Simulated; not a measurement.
Surface dipole of O on the unreconstructed (110) surface of bcc Mo against coverage, at the site 'hollow Mo-Mo-Mo', the lowest in the largest cell among the sites where it stayed whole and in place in three cells or more (slabs this thin don't tell apart sites within some 0.05 eV). Each cell holds one O; the change of the work function counts from the clean slab in the same cell, the adsorption energy from ½ O2(g) (no zero-point or thermal terms).

Method: PBE (plane waves to 420 eV, PAW).

Slabs of 4 planes (6.5 Å), the lower half held, dipole-corrected, Fermi-Dirac smearing 0.1 eV, no spin-orbit coupling.

```tsv
area an adsorbate A (Å²)	k-mesh	Δφ (eV)	E_ads (eV)	height (Å)	moment of the cell (μB)
28.3	6x6	0.05	-4.18	1.17	no spin
14.1	6x12	0.51	-4.04	1.16	no spin
7.1	12x12	1.98	-3.71	1.17	no spin
```

Problem. Work out the dipole that each adsorbate adds along the outward normal, from the Helmholtz relation, and say how it changes with coverage.

Solution. A sheet of dipoles p at n = 1/A per area shifts the vacuum level, Δφ = −e n p/ε₀, so p = −ε₀ A Δφ/e with ε₀ = 0.005526 e/(V·Å) and 1 e·Å = 4.803 D. A = 28.3 Å²: p = -0.008 e·Å = -0.04 D. A = 14.1 Å²: p = -0.040 e·Å = -0.19 D. A = 7.1 Å²: p = -0.078 e·Å = -0.37 D. At the lowest coverage it is too small to have a sign that means much; in the densest layer it is -0.37 D.

Topping's model of dipoles that weaken each other is not fitted: it wants three cells n × n with a clear dipole that keeps its sign and shrinks with coverage.

Binding. From the thinnest to the densest layer E_ads moves by 0.47 eV: binding is weaker in the densest layer. The k-meshes have the same density in all three cells, but the slabs are thin, which leaves some hundredths of an eV open.
